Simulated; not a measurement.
A structure of SrTiO3/PbTiO3 cubic perovskite (001) superlattice Pb3Sr5Ti8O24 on KTaO3, with like interfaces (PbTiO3 held in this type, which need not be the stable form; untilted and non-polar, as the cell's symmetry holds it, where a distortion can lie lower) off equilibrium:

```xyz
40
Lattice="4.0246 0.0000 0.0000 0.0000 4.0246 0.0000 0.0000 0.0000 31.1272" Properties=species:S:1:pos:R:3 pbc="T T T"
Sr     0.0000     0.0000     0.0000
O      2.0123     2.0123     0.0000
Ti     2.0123     2.0123     1.9359
O      2.0123     0.0000     1.9359
O      0.0000     2.0123     1.9359
Sr     0.0000     0.0000     3.8718
O      2.0123     2.0123     3.8718
Ti     2.0123     2.0123     5.8077
O      2.0123     0.0000     5.8077
O      0.0000     2.0123     5.8077
Sr     0.0000     0.0000     7.7436
O      2.0123     2.0123     7.7436
Ti     2.0123     2.0123     9.6795
O      2.0123     0.0000     9.6795
O      0.0000     2.0123     9.6795
Sr     0.0000     0.0000    11.6154
O      2.0123     2.0123    11.6154
Ti     2.0123     2.0123    13.5513
O      2.0123     0.0000    13.5513
O      0.0000     2.0123    13.5513
Sr     0.0000     0.0000    15.4872
O      2.0123     2.0123    15.4872
Ti     2.0123     2.0123    17.4231
O      2.0123     0.0000    17.4231
O      0.0000     2.0123    17.4231
Pb     0.0000     0.0000    19.3845
O      2.0123     2.0123    19.3845
Ti     2.0123     2.0123    21.3458
O      2.0123     0.0000    21.3458
O      0.0000     2.0123    21.3458
Pb     0.0000     0.0000    23.3072
O      2.0123     2.0123    23.3072
Ti     2.0123     2.0123    25.2686
O      2.0123     0.0000    25.2686
O      0.0000     2.0123    25.2686
Pb     0.0000     0.0000    27.2299
O      2.0123     2.0123    27.2299
Ti     2.0123     2.0123    29.1913
O      2.0123     0.0000    29.1913
O      0.0000     2.0123    29.1913
```

Method: PBE (plane waves to 420 eV, PAW). Spin–orbit coupling is left out; the runs are not spin-polarised. Its k-point mesh 6×6×1, Fermi–Dirac width 0.01 eV.

What forces act on the atoms (eV/Å, in the order given), and what is the pressure?


```tsv
atom	Fx	Fy	Fz
Sr1	0.000	0.000	-0.066
O2	0.000	0.000	-0.040
Ti3	0.000	0.000	0.006
O4	0.000	0.000	0.002
O5	0.000	0.000	0.002
Sr6	0.000	0.000	-0.001
O7	0.000	0.000	-0.003
Ti8	0.000	0.000	0.000
O9	0.000	0.000	0.000
O10	0.000	0.000	0.000
Sr11	0.000	0.000	0.000
O12	0.000	0.000	0.000
Ti13	0.000	0.000	0.000
O14	0.000	0.000	0.000
O15	0.000	0.000	0.000
Sr16	0.000	0.000	0.001
O17	0.000	0.000	0.003
Ti18	0.000	0.000	-0.006
O19	0.000	0.000	-0.002
O20	0.000	0.000	-0.002
Sr21	0.000	0.000	0.066
O22	0.000	0.000	0.040
Ti23	0.000	0.000	0.416
O24	0.000	0.000	-0.241
O25	0.000	0.000	-0.241
Pb26	0.000	0.000	0.067
O27	0.000	0.000	0.036
Ti28	0.000	0.000	-0.003
O29	0.000	0.000	0.000
O30	0.000	0.000	0.000
Pb31	0.000	0.000	0.000
O32	0.000	0.000	0.000
Ti33	0.000	0.000	0.003
O34	0.000	0.000	0.000
O35	0.000	0.000	0.000
Pb36	0.000	0.000	-0.067
O37	0.000	0.000	-0.036
Ti38	0.000	0.000	-0.416
O39	0.000	0.000	0.241
O40	0.000	0.000	0.241
```

Pressure: -3.60 GPa.
